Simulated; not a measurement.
The parent structure is TlBr in the CsCl type structure (space group Pm-3m, No. 221).

```
TlBr
1.0
    4.05322     0.00000     0.00000
    0.00000     4.05322     0.00000
    0.00000     0.00000     4.05322
Tl Br
1 1
Direct
  0.00000   0.00000   0.00000
  0.50000   0.50000   0.50000
```

Cartesian axes are those of the cell as printed.

Level of theory: Kohn–Sham DFT with the PBE functional, run with PAW and 420 eV plane waves, no spin-orbit coupling.

Before the change:

```
Quantity                           Value
-----------------------------  ---------
Band gap                         1.99 eV
Shortest interatomic distance   351.0 pm
Pressure                       -0.1 kbar
```

Perturbation: compressive biaxial strain of 2.50 % in the plane normal to [111], as in epitaxy on a mismatched substrate; the out-of-plane cell vector and the atoms relax.

Predict the new band gap, energy relative to the base, shortest interatomic distance, out-of-plane strain and pressure.

The band gap shrinks by 0.06 eV (1.99 eV → 1.93 eV); the energy grows by 2.7 meV/atom; the shortest interatomic distance shrinks by 6.1 pm, from 351.0 pm to 344.9 pm; the out-of-plane strain comes out as +4.21 %; the pressure (mean of the normal stresses, compression positive) goes up by 3.2 kbar, from -0.1 kbar to 3.1 kbar.

With Tl present, leaving out spin-orbit coupling can change the band edges. Semilocal Kohn–Sham gaps tend to fall short of experiment. No phonon test of stability was made.
